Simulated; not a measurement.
NaH (rock salt), cell Na32H32, at 450 K and a fixed volume of 14.53 Å³/atom (total pressure 1.0 GPa in the classical run, on this k-sampling). Method: PBE (plane waves, PAW). k-points: Γ only. The nuclei were sampled twice by Langevin dynamics: as classical particles (3.0 ps), and as quantum particles by path-integral MD with a ring of 6 beads (1.1 ps). The classical run's thermal shifts were scaled from its mean of 446 K to the target. k_BT = 38.8 meV.

With classical nuclei:

```
Property                                                                    Result
--------------------------------------------------------------------  ------------
kinetic energy of the nuclei (meV/atom)                                         58
potential energy above the static lattice (meV/atom)                        57 ± 1
pressure above the static lattice's (GPa)                              1.56 ± 0.03
U_iso of H (mean-square displacement along one axis)                      0.029 Å²
U_iso of Na (mean-square displacement along one axis)                     0.024 Å²
H-Na bond: mean and spread (Å)                                        2.460, 0.214
shift of the gap at the cell's Γ point from the static lattice (meV)          -430
```

Question: What do these quantities become with quantum nuclei?

Answer: 
* **kinetic energy of the nuclei (meV/atom)**: 70
* **potential energy above the static lattice (meV/atom)**: 68 ± 1
* **pressure above the static lattice's (GPa)**: 1.84 ± 0.02
* **U_iso of H (mean-square displacement along one axis)**: 0.037 Å²
* **U_iso of Na (mean-square displacement along one axis)**: 0.023 Å² (unchanged within the sampling error of about 0.001 Å² in each run; the small drop is no quantum effect)
* **H-Na bond: mean and spread (Å)**: 2.463, 0.232
* **shift of the gap at the cell's Γ point from the static lattice (meV)**: -530
